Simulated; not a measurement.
**Mg with two functionals**

Start from Mg in the hcp (Mg type) structure (space group P6_3/mmc, No. 194; a = 3.1864 Å, c = 5.2238 Å).

(Cell as relaxed with PBE on a 17×17×9 k-mesh. Its volume is steady, but a and c still shift with the mesh, in opposite directions, by more than the two functionals differ, so only the volume is compared below.)

Levels (PAW): PBE (420 eV, without spin-orbit coupling); r2SCAN (500 eV, no spin-orbit coupling).

Each level relaxes its own structure.

```csv
quantity,PBE,r2SCAN
volume per atom,22.97 Å³,22.59 Å³
band gap,zero,zero
```

PBE's volume per atom lies 0.372 Å³ above r2SCAN's (1.6 %); the two agree on the band gap. Neither level is exact; r2SCAN is the comparison here, not a measurement.

Whether these cells are dynamically stable was not tested.
